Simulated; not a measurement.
We look at the formation energy of CsSnBr3 (cubic perovskite, Pm-3m) from the elements. Reaction: Sn (white tin) + 3 Br (Cmce) + Cs (bcc) → CsSnBr3 (cubic perovskite). The sign is products less reactants. The value is per atom of the solid.

CsSnBr3 (cubic perovskite, Pm-3m), 5 atoms in the cell, k-point mesh 6×6×6 on the run's own vectors.
```
CELL_PARAMETERS angstrom
      5.81605     0.00000     0.00000
      0.00000     5.81605     0.00000
      0.00000     0.00000     5.81605
ATOMIC_POSITIONS crystal
  Cs 0.00000 0.00000 0.00000
  Sn 0.50000 0.50000 0.50000
  Br 0.50000 0.00000 0.50000
  Br 0.00000 0.50000 0.50000
  Br 0.50000 0.50000 0.00000
```

Sn (white tin, I4₁/amd), 2 atoms in the cell, k-point mesh 22×22×22 on the run's own vectors. Conventional cell: a = b = 5.8626 Å, c = 3.1683 Å, α = β = γ = 90.00°.

Br (Cmce), 4 atoms in the cell, k-point mesh 10×10×4 on the run's own vectors. Conventional cell: a = 6.9814 Å, b = 4.1470 Å, c = 8.5786 Å, α = β = γ = 90.00°.

Cs (bcc, Im-3m), 1 atom in the cell, k-point mesh 14×14×14 on the run's own vectors. Conventional cell: a = b = c = 6.040 Å, α = β = γ = 90.00°.

Computed with an electronic-structure code (plane waves, PAW), the program's default PAW set, cutoff 420 eV. The structures are at rest with PBE+D3(BJ); other levels are single points on them. HSE06 runs on coarser k-point meshes, mended by the PBE difference between the two meshes. Some cells are metallic or hold partly filled levels, where a hybrid on a coarse mesh is less sure. Neutral cells; Fermi-Dirac smearing of at most 0.10 eV in the solids, energies taken to zero width. The lattices are those relaxed with PBE+D3(BJ), so at other levels the solids can be strained, which adds to the spread. A dispersion term (D3(BJ), or D4 for r2SCAN) was computed beside these levels and is taken off wherever the name lacks it. Static lattices, no vibrational contributions. Cells are local rest points, mostly with their start's symmetry. The runs are scalar-relativistic, without spin-orbit coupling.

Problem. Estimate the value that PBE returns for this input.

Solution. -1.26 eV/atom, for Sn (white tin) + 3 Br (Cmce) + Cs (bcc) → CsSnBr3 (cubic perovskite).

Problem. What do the other levels give, and how wide is the spread?

Solution. 
| Functional | value (eV/atom) | less PBE |
|---|---|---|
| HSE06 | -1.36 | -0.10 |

The levels span 0.10 eV/atom, from HSE06 (-1.36) to PBE (-1.26).

The program is a first-principles code.
